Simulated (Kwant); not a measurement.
Device: π system c1ccncc1 between two chain leads. The π system is taken as planar. Atoms are numbered from 0 in the order of the SMILES. Site energies (eV, carbon 0): [0.0, 0.0, 0.0, -1.2, 0.0, 0.0]. Bonds (i, j, β in eV): (0,1,-2.4) (1,2,-2.4) (2,3,-2.4) (3,4,-2.4) (4,5,-2.4) (5,0,-2.4). Leads: chains of hopping −3.6 eV, joined by −1.2 eV to atoms 1 and 5.

Site energies and bond integrals are typed Hückel values.

Kwant, Hückel tight-binding model, one pz orbital an atom, one spin, coherent transport at 0 K. Conductance is in e²/h.

Sweep values stay those of the base run.

Base results: mean G (e²/h) over the sweep 0.17; transmission at E = 0 < 1e-12.

**Question.** What follows from this one change: contacts moved from atoms [1, 5] to [1, 2]?

**Answer.** mean G over the sweep little changed (0.17 e²/h); transmission at E = 0 < 1e-12 → 0.027.

**Question.** What follows from this one change: contacts moved from atoms [1, 5] to [0, 2]?

**Answer.** mean G over the sweep 0.17 → 0.076 e²/h; transmission at E = 0 < 1e-12 → 0.0017.
